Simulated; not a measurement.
GaN: carrier doping

The parent structure is GaN (space group Pnma, No. 62).

```
CELL_PARAMETERS angstrom
      6.06454     0.00000     0.00000
      0.00000     3.29546     0.00000
      0.00000     0.00000     5.40893
ATOMIC_POSITIONS crystal
  Ga 0.66788 0.75000 0.90225
  Ga 0.83212 0.25000 0.40225
  Ga 0.33212 0.25000 0.09775
  Ga 0.16788 0.75000 0.59775
  N  0.32834 0.75000 0.89972
  N  0.17166 0.25000 0.39972
  N  0.67166 0.25000 0.10028
  N  0.82834 0.75000 0.60028
```

Carriers are added at fixed cell with a uniform background; the Fermi–Dirac width is that of 300 K.

Computed with PBE, PAW, 420 eV (scalar-relativistic without spin-orbit coupling).

Notes on the quantities. Fermi level from band edge: Fermi level relative to the doped band's edge (positive inside the band; to 0.05 eV).

```tsv
case	Fermi level from band edge	largest internal atomic displacement	gap between the host's bands
undoped	–	–	1.61 eV
electrons 2.0×10^21 cm⁻³	+1.60 eV	0.003 Å	1.54 eV
electrons 5.0×10^21 cm⁻³	+2.15 eV	0.013 Å	1.44 eV
electrons 7.0×10^21 cm⁻³	+2.35 eV	0.043 Å	1.37 eV
electrons 2.0×10^22 cm⁻³	+2.70 eV	0.276 Å	0.87 eV
holes 2.0×10^21 cm⁻³	+0.25 eV	0.004 Å	1.67 eV
holes 5.0×10^21 cm⁻³	+0.35 eV	0.014 Å	1.78 eV
holes 7.0×10^21 cm⁻³	+0.40 eV	0.022 Å	1.86 eV
holes 2.0×10^22 cm⁻³	+0.50 eV	0.084 Å	2.32 eV
```

Charged cell with a jellium background: band edges are those of the host's band count, and energies are not comparable with the neutral cell. Relaxations keep the symmetry of their start, so a distortion to a lower symmetry or another phase is not found. This Pnma cell is a hypothetical structure of GaN, which is wurtzite at ambient pressure. All runs are without spin polarisation, so magnetism of the doped carriers is not tested.
